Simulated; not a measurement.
**Pressure series in Lu**

Base system: Lu in the hcp (Mg type) structure (space group P6_3/mmc, No. 194).

Lu has the hexagonal space group P6₃/mmc (No. 194), the hcp (Mg type) structure, Pearson symbol hP2. Conventional cell: a = b = 3.504 Å, c = 5.452 Å, α = β = 90.00°, γ = 120.00°. Lu on 2d is surrounded by 12 Lu at 3.395–3.504 Å (anticuboctahedral). (Neighbours: up to the widest gap in distance over summed covalent radii, below 1.35, at either atom.)

Cell and atoms are relaxed at each pressure.

Method: r2SCAN (plane waves to 500 eV, PAW, no spin-orbit coupling).

```csv
P (GPa),V (Å³/atom)
-2.00,30.379
-1.00,29.646
0.30,28.810
0.70,28.573
1.49,28.126
3.00,27.358
4.99,26.463
7.49,25.495
10.00,24.651
```

A third-order Birch–Murnaghan fit to these points gives V₀ = 28.99 Å³/atom, B₀ = 47 GPa and B₀′ = 3.5. At pressure 10 GPa the volume is 85.0 % of V₀.

Load acts through the strain it causes; cell and atoms are relaxed under it. Whether these cells are dynamically stable was not tested. Competing high-pressure phases were not computed.

The program is a code for electronic structure.
